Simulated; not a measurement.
The starting structure comes from a database of crystals.

 Where the default PAW files enter, the runs use the earlier of the program's two default sets.

Evanescent states of PbS (R3m, rock salt to within a tiny distortion, the structure of galena, the ambient phase, 2 atoms a cell, 26.1 Å³ an atom) along the normal of (001) of the primitive rhombohedral cell (a hexagonal layer, so the direction is a body diagonal of the rock-salt cube, not the normal of a cube face)

Calculation: r2SCAN (plane waves, PAW).

The gap is the functional's own. No spin-orbit coupling. Mid-gap values are interpolated on the energy grid.

Energies count from the valence-band top; κ is the least over a 12×12 mesh across the current.

```
E (eV)     κ (1/Å)  where
------  ----------  -----
0.03         0.030  off Γ
0.07         0.050  off Γ
0.12         0.062  off Γ
0.17    (withheld)  off Γ
0.23    (withheld)  off Γ
0.28    (withheld)  off Γ
0.33    (withheld)      Γ
0.38    (withheld)      Γ
0.42    (withheld)      Γ
0.47         0.073      Γ
0.53         0.063      Γ
0.57         0.045  off Γ
```

### Question
Fill in the missing entries.

### Answer

- 0.17, κ (1/Å): 0.072
- 0.23, κ (1/Å): 0.080
- 0.28, κ (1/Å): 0.087
- 0.33, κ (1/Å): 0.088
- 0.38, κ (1/Å): 0.085
- 0.42, κ (1/Å): 0.081
